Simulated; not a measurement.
(HgS)4/(HgSe)5 zinc blende (111) superlattice on HgSe (HgS held in this type, which need not be the stable form)

A (111) superlattice of 4 double layers of HgS and 5 of HgSe (both in the zinc blende type), in-plane lattice that of HgSe; the cell holds Hg9S4Se5 (HgS held in this type, which need not be the stable form).

Calculation: PBE (plane waves to 420 eV, PAW). No spin–orbit coupling; with elements this heavy it can move edges by tenths of an eV. Its k-point mesh 9×9×1, Fermi–Dirac width 0.01 eV.

```
Quantity                                                                               Result
----------------------------------------------------------------------  ---------------------
period                                                                                31.45 Å
in-plane lattice vector                                                               4.427 Å
strain of bulk HgS held on this lattice, in plane and along the normal  +4.49 %, then -3.31 %
PBE gap of the superlattice over the mesh and listed points off it              under 0.05 eV
```

```
CELL_PARAMETERS angstrom
      4.42679     0.00000     0.00000
     -2.21340     3.83371     0.00000
      0.00000     0.00000    31.45412
ATOMIC_POSITIONS crystal
  Hg 0.00000 0.00000 0.99964
  S  0.00000 0.00000 0.08217
  Hg 0.33333 0.66667 0.10587
  S  0.33333 0.66667 0.18874
  Hg 0.66667 0.33333 0.21216
  S  0.66667 0.33333 0.29515
  Hg 0.00000 0.00000 0.31846
  S  0.00000 0.00000 0.40153
  Hg 0.33333 0.66667 0.42477
  Se 0.33333 0.66667 0.51130
  Hg 0.66667 0.33333 0.53983
  Se 0.66667 0.33333 0.62601
  Hg 0.00000 0.00000 0.65475
  Se 0.00000 0.00000 0.74087
  Hg 0.33333 0.66667 0.76974
  Se 0.33333 0.66667 0.85576
  Hg 0.66667 0.33333 0.88476
  Se 0.66667 0.33333 0.97064
```
